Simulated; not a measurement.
A structure of Pb-slab on MoTe2 (a run towards one local minimum of the spacing) (MoTe2 trigonal-prismatic (1H); facing atoms over hollows or bridges; layers strained to one cell) off equilibrium:

```
CELL_PARAMETERS angstrom
      3.50361     0.00000     0.00000
     -1.75181     3.03422     0.00000
      0.00000     0.00000    33.11100
ATOMIC_POSITIONS crystal
  Te 0.66667 0.33333 0.27181
  Mo 0.33333 0.66667 0.32648
  Te 0.66667 0.33333 0.38114
  Pb 0.00000 0.00000 0.46873
  Pb 0.33333 0.66667 0.55521
  Pb 0.66667 0.33333 0.64170
  Pb 0.00000 0.00000 0.72819
```

All values below come from PBE+D3(BJ) (plane waves to 420 eV, PAW). Scalar-relativistic, without spin–orbit coupling; the runs are not spin-polarised. Its k-point mesh 15×15×1, Fermi–Dirac width 0.05 eV. A dipole correction is on.

What forces act on the atoms (eV/Å, in the order given)?


```json
[
 {"atom": "Te1", "Fx": "0.000", "Fy": "0.000", "Fz": "-0.064"},
 {"atom": "Mo2", "Fx": "0.000", "Fy": "0.000", "Fz": "-0.190"},
 {"atom": "Te3", "Fx": "0.000", "Fy": "0.000", "Fz": "-0.048"},
 {"atom": "Pb4", "Fx": "0.000", "Fy": "0.000", "Fz": "0.320"},
 {"atom": "Pb5", "Fx": "0.000", "Fy": "0.000", "Fz": "-0.067"},
 {"atom": "Pb6", "Fx": "0.000", "Fy": "0.000", "Fz": "0.119"},
 {"atom": "Pb7", "Fx": "0.000", "Fy": "0.000", "Fz": "-0.068"}
]
```
